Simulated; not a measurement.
Start from GaAgS2 in the chalcopyrite structure (space group I-42d, No. 122; a = 5.6513 Å, c = 10.4988 Å). Axes: x, y, z lie along a, b, c of the conventional cell.

It is then changed as follows: compressive biaxial strain of 2.28 % in the plane normal to [001], as in epitaxy on a mismatched substrate; the out-of-plane cell vector and the atoms relax.

Levels (PAW): PBEsol (420 eV, scalar-relativistic without spin-orbit coupling); r2SCAN (500 eV, spin-orbit coupling left out); HSE06 (420 eV, no SOC).

One geometry, relaxed with PBEsol, under each level:

```json
[
 {"level": "PBEsol", "band gap": "0.94 eV", "lowest conduction level above the VBM at special points": "Γ 0.94 eV; X 2.17 eV; G 2.36 eV; R 2.36 eV", "pressure": "1.10 GPa"},
 {"level": "r2SCAN", "band gap": "1.51 eV", "lowest conduction level above the VBM at special points": "Γ 1.51 eV; X 2.65 eV; G 2.83 eV; R 2.83 eV", "pressure": "2.88 GPa"},
 {"level": "HSE06", "band gap": "?", "lowest conduction level above the VBM at special points": "?", "pressure": "–"}
]
```

Give the withheld HSE06 results.


- HSE06, band gap: 2.19 eV
- HSE06, lowest conduction level above the VBM at special points: Γ 2.19 eV; X 3.41 eV; G 3.60 eV

Single points use the geometry relaxed with PBEsol. Their cutoffs differ, which shifts pressures a little. No phonon test of stability was made.
